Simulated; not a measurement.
Base system: ZnO in the wurtzite structure (space group P6_3mc, No. 186; a = 3.280 Å, c = 5.294 Å). Axes: x lies along a and z along c of the hexagonal cell.

Method: PBE, without spin-orbit coupling, earlier PAW set.

For the base:

- Shortest interatomic distance: 3.777 bohr

It is then changed as follows: a free-standing slab of 2 layers (8 atoms, 4 a layer) is cut normal to the y axis, with 15 Å of vacuum and the in-plane cell held at bulk.

Q: What happens to the gap character and shortest interatomic distance?

A: The gap character is direct at Γ; the shortest interatomic distance shrinks by 0.240 bohr to 3.537 bohr.

No phonon test of stability was made. k-point labels follow each cell's own Brillouin zone.
